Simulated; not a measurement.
## V$_{2}$GeC (space group P6_3/mmc, No. 194; a cell from a computed database, its experimental status unchecked)

```
V2GeC
1.0
    2.96898     0.00000     0.00000
   -1.48449     2.57121     0.00000
    0.00000     0.00000    12.08685
V Ge C
4 2 2
Direct
  0.66667   0.33333   0.58814
  0.33333   0.66667   0.41186
  0.33333   0.66667   0.08814
  0.66667   0.33333   0.91186
  0.66667   0.33333   0.25000
  0.33333   0.66667   0.75000
  0.00000   0.00000   0.50000
  0.00000   0.00000   0.00000
```

Level of theory: plane-wave PAW DFT at the PBEsol level (unnamed code 420 eV), no spin-orbit coupling. k-mesh 18×18×4 (Γ-centred); smearing 0.05 eV (Fermi–Dirac).

The volume per atom is 11.53 Å³, the density comes out as 6.71 g/cm³ and the band gap is zero. The total energy is -2568.269 eV/atom (σ→0; compares only within this code and set-up).

Stability against distortions was not tested. Seeded moments were not kept for the base. All final runs are without spin polarisation.
